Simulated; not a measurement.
Start from BeS in the zinc blende structure (space group F-43m, No. 216).

```xyz
2
Lattice="0.0000 2.4381 2.4381 2.4381 0.0000 2.4381 2.4381 2.4381 0.0000" Properties=species:S:1:pos:R:3 pbc="T T T"
Be     0.0000     0.0000     0.0000
S      1.2190     1.2190     1.2190
```

Cartesian axes are those of the cell as printed.

All numbers come from PBE (PAW; 420 eV plane waves; no spin-orbit coupling).

For the base:

| Quantity | Value |
|---|---|
| Valley order | X along ⟨100⟩ 3.15 eV |

Modification: the cell is stretched by 3.00 % along z with no lateral relaxation, atoms relaxed at fixed cell.

### Question
How does this affect the stress?

### Answer
The stress (xx, yy, zz, yz, xz, xy; compression positive) is (-1.63, -1.63, -4.57, 0.00, 0.00, 0.00) GPa.

### Question
Predict the new valley order.

### Answer
The valley order (the lowest conduction-band minima on the path, energy above the VBM, named in the base's zone) goes from X along ⟨100⟩ 3.15 eV to X along [010] 3.08 eV; X along [001] 3.30 eV.

The levels and masses belong to the bands next to the band gap. The cells carry an imposed strain or load. Stability against distortions was not tested.
